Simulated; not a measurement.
A computed series for C: alloy series

The reference is C in the diamond structure (space group Fd-3m, No. 227; a = 3.5538 Å).

The other end (x = 1) is B in a hypothetical diamond structure (space group Fd-3m, No. 227): 8.20 Å³/atom, gap zero.

B replaces a fraction x of C; each row is one arrangement (x, atoms in the cell, starting space group or random), fully relaxed.

Method: plane-wave PAW DFT at the PBEsol level (unnamed code 420 eV), scalar-relativistic without spin-orbit coupling.

Candidates:
(a) x(B) = 0.667, 6 atoms, P-3m1
(b) x(B) = 0.333, 6 atoms, P-3m1
(c) x(B) = 0.5, 4 atoms, R-3m

Base values:

* **Volume per atom**: 5.61 Å³

### Question
Order them by volume per atom, lowest first.

### Answer
(b) x(B) = 0.333, 6 atoms, P-3m1 (6.18 Å³), (a) x(B) = 0.667, 6 atoms, P-3m1 (6.87 Å³), (c) x(B) = 0.5, 4 atoms, R-3m (7.46 Å³)

In (c) the B–B bonds along the stacking axis broke on relaxation. This left nearly flat B–C layers, joined in pairs by C–C bonds, with open gaps between the pairs, so its large volume isn't that of an intact diamond network. These are small ordered cells, not random alloys; other orderings at the same x differ. Semilocal Kohn–Sham gaps tend to fall short of experiment. No symmetry-breaking start was tried, so stability is untested.
